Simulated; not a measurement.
```yaml
crystal:
  lattice:
    - [4.05039, 0.00000, 0.00000]
    - [0.00000, 5.72812, 0.00000]
    - [0.00000, 0.00000, 25.12597]
  atoms:
    - { symbol: As, position: [0.75000, 0.51231, 0.28932] }
    - { symbol: Al, position: [0.25000, 0.30986, 0.31857] }
    - { symbol: As, position: [0.25000, 0.97999, 0.38025] }
    - { symbol: Al, position: [0.75000, 0.72902, 0.37490] }
    - { symbol: As, position: [0.75000, 0.48569, 0.45793] }
    - { symbol: Al, position: [0.25000, 0.23313, 0.46131] }
    - { symbol: As, position: [0.25000, 0.98569, 0.54207] }
    - { symbol: Al, position: [0.75000, 0.73313, 0.53869] }
    - { symbol: As, position: [0.75000, 0.47999, 0.61975] }
    - { symbol: Al, position: [0.25000, 0.22902, 0.62510] }
    - { symbol: As, position: [0.25000, 0.01231, 0.71068] }
    - { symbol: Al, position: [0.75000, 0.80986, 0.68143] }
```

No spin polarisation.

The values are results of DFT with PBE, PAW potentials and a 420 eV plane-wave cutoff, no spin-orbit coupling, earlier PAW set, not measurements. Settings: 8×6×1 k-points, 0.05 eV Fermi–Dirac smearing. The cell is a slab with vacuum along z.

Question: Predict the smallest direct gap, band gap, gap character and valence-band top at Γ.

Answer: The smallest direct gap is 1.63 eV and the band gap comes out as 1.07 eV. The gap character is indirect, Γ → X. The valence-band top at Γ (three highest levels, from the VBM) is 0.00, -0.18, -0.26 eV.

No phonon test of stability was made. The cell was made from AlAs in the zinc blende structure (space group F-43m, No. 216) by this change: a free-standing slab of 6 layers (12 atoms, 2 a layer) is cut normal to [110], with 15 Å of vacuum and the in-plane cell held at bulk.
